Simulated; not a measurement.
The parent structure is C in the graphite type structure (space group P6_3/mmc, No. 194; a = 2.455 Å, c = 6.670 Å; layered, stacked along the Cartesian z axis).

The values are results of Kohn–Sham DFT with the r2SCAN+rVV10 functional, run with PAW and 500 eV plane waves, scalar-relativistic without spin-orbit coupling, earlier PAW set, not measurements.

Base values:

* **Pressure**: 0.0 GPa

One thing is altered: an isotropic linear strain of +3.82 %; the atoms relax in the strained cell.

Question: What happens to the pressure?

Answer: The pressure (mean of the normal stresses, compression positive) goes from zero to -26.7 GPa.

Question: Estimate the effect on the energy relative to the base.

Answer: The energy grows by 94 meV/atom.

A case with no gap was solved on a k-mesh chosen for an insulator, which is coarse for it. Stability against distortions was not tested.
